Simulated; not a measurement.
Base system: PbTe in the rock salt structure (space group Fm-3m, No. 225; a = 6.442 Å). Axes: x, y, z lie along the cube axes.

Computed with PBEsol, no spin-orbit coupling.

Before the change:

```
Property               Value
-------------------  -------
Smallest direct gap  0.65 eV
Band gap             0.65 eV
```

The change: compressive biaxial strain of 1.25 % in the plane normal to [111], as in epitaxy on a mismatched substrate; the out-of-plane cell vector and the atoms relax.

Q: Predict the new smallest direct gap.

A: The smallest direct gap drops by 0.05 eV to 0.60 eV.

Q: Predict the new ratio −ε⊥/ε∥.

A: The ratio −ε⊥/ε∥ is 1.09.

Q: Estimate the effect on the band gap.

A: The band gap shrinks by 0.212 eV (0.65 eV → 0.43 eV).

Q: Predict the new energy relative to the base.

A: The energy increases by 2.1 meV/atom.

Spin-orbit coupling, missing from the scalar runs, can matter with Pb and Te. No phonon test of stability was made.
